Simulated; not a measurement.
Take CsPbCl3 in the cubic perovskite structure (space group Pm-3m, No. 221; a = 5.7356 Å) as the base. Axes: x, y, z lie along the cube axes.

Level of theory: Kohn–Sham DFT with the PBE functional, run with PAW and 420 eV plane waves, no spin-orbit coupling.

Strains are applied to the cell and any free atomic positions relax; under biaxial strain the out-of-plane vector relaxes too.

One change was made to it. Results:

```json
[
 {"quantity": "energy relative to the base (free energy F)", "base": "0 meV/atom", "after": "+1.9 meV/atom"},
 {"quantity": "pressure", "base": "0.00 GPa", "after": "-0.57 GPa"}
]
```

### Question
Which change produced these results?
A) tensor shear ε_xz = −1.32 %
B) biaxial strain +4.30 %, plane normal [110], relaxed out of plane
C) biaxial strain −0.98 %, plane normal [001], relaxed out of plane
D) strain tensor (xx, yy, zz, yz, xz, xy) = (−0.61, +0.45, −0.50, −1.66, +0.24, −0.91) %
E) isotropic strain +0.93 %

### Answer
E, isotropic strain +0.93 %. For comparison, the pressure in the other runs: biaxial strain −0.98 %, plane normal [001], relaxed out of plane gives 0.38 GPa; biaxial strain +4.30 %, plane normal [110], relaxed out of plane gives -0.82 GPa; tensor shear ε_xz = −1.32 % gives 0.00 GPa; strain tensor (xx, yy, zz, yz, xz, xy) = (−0.61, +0.45, −0.50, −1.66, +0.24, −0.91) % gives 0.15 GPa.

Whether these cells are dynamically stable was not tested. Many cubic perovskites are stable only at high temperature; tilts and polar distortions were not tested. This is not the structure that CsPbCl3 has at room temperature and ambient pressure.
